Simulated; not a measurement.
Stacking variants in hypothetical P6_3/mmc SiS2

Start from SiS$_{2}$ in the 2H-MoS2 type structure (space group P6_3/mmc, No. 194; a = 3.224 Å, c = 12.153 Å; a hypothetical phase, not in the database extracts checked; layered, stacked along the Cartesian z axis).

Each stacking is fully relaxed; a/√3 is a third of the long diagonal of a hexagonal layer's cell, and shifts in brackets are in units of the in-plane vectors.

Method: r2SCAN+rVV10/PAW, no spin-orbit coupling.

Notes on the quantities. energy relative to the base: σ→0; to 0.01 eV only: unlike meshes or grids; gap character: in this cell's own zone, which can be folded.

| case | band gap | density | energy relative to the base | gap character |
|---|---|---|---|---|
| base | zero | 2.80 g/cm³ | 0.00 eV/atom | absent |
| one layer a cell, next layer not shifted, start P-6m2 | 0.22 eV | 2.52 g/cm³ | +0.02 eV/atom | indirect, Γ → M |
| two layers a cell, second shifted by a/√3 one way, start P-6m2 | 0.16 eV | 2.81 g/cm³ | 0.00 eV/atom | indirect, Γ → M |
| two layers a cell, second turned by 180° and shifted by a/√3 one way, start P6_3/mmc | 0.24 eV | 2.52 g/cm³ | +0.02 eV/atom | indirect, Γ → M |
| two layers a cell, second turned by 180° and shifted by a/√3 the other way, start P6_3/mmc | 0.37 eV | 2.81 g/cm³ | 0.00 eV/atom | indirect, Γ → M |
| one layer a cell, next layer shifted by a/√3 one way, start R3m | 0.33 eV | 2.83 g/cm³ | 0.00 eV/atom | indirect, T → k = (0.176, 0.176, -0.353) in the run's primitive reciprocal basis |

Stability against distortions was not tested. The final runs are not spin-polarised. Gaps under 0.05 eV, about the width of the smearing, are given as zero. The zero or small gap of SiS2 can change with the level of theory. Labels are those of the standard path for the cell's own space group.
